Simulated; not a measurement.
Al vacancy + O on the N site + O on the N site (V_Al+O_N+O_N) in wurtzite AlN (start: the Al site; N 1.90 Å away; N 1.90 Å away; 96-site cell, 2×2×2 shifted sampling). Computed with PBE, PAW (plane waves to 420 eV). Total energies of the localised charge states, counted from that of charge +1, and their image corrections (point charge with alignment); the host's valence-band maximum lies at 6.942 eV on the cells' energy zero and its gap is 4.03 eV.

| charge | moment (μB) | E − E(first) (eV) | correction (eV) |
|---|---|---|---|
| +1 | 0 in all, 0.52 on one atom | 0.000 | -0.001 |
| 0 | 1.0 | 7.246 | 0.012 |
| −1 | 0.0 | 15.069 | 0.417 |

Problem. Derive the transition levels above the valence-band maximum and say which of them are thermodynamic.

Solution. A level is the Fermi energy at which two charges have equal formation energy: ε(q/q′) = [E(q′) + corr(q′) − E(q) − corr(q)] / (q − q′) − E_VBM.
ε(+1/0) = [(7.246 + 0.012) − (0.000 + -0.001)] / 1 − 6.942 = 0.32 eV
ε(0/−1) = [(15.069 + 0.417) − (7.246 + 0.012)] / 1 − 6.942 = 1.29 eV
Thermodynamic levels at least 0.1 eV inside the gap: (+1/0) at 0.32 eV; (0/−1) at 1.29 eV. They hold to tenths of an eV in this cell. Charges with a result: +1, 0, −1. Others weren't obtained, and one of them could lie lower, also by skipping a charge. The geometries come from one start. Flagged in the runs: a host whose relaxation on this sampling wasn't shown to rest, a strain field that reaches the edge of the cell.
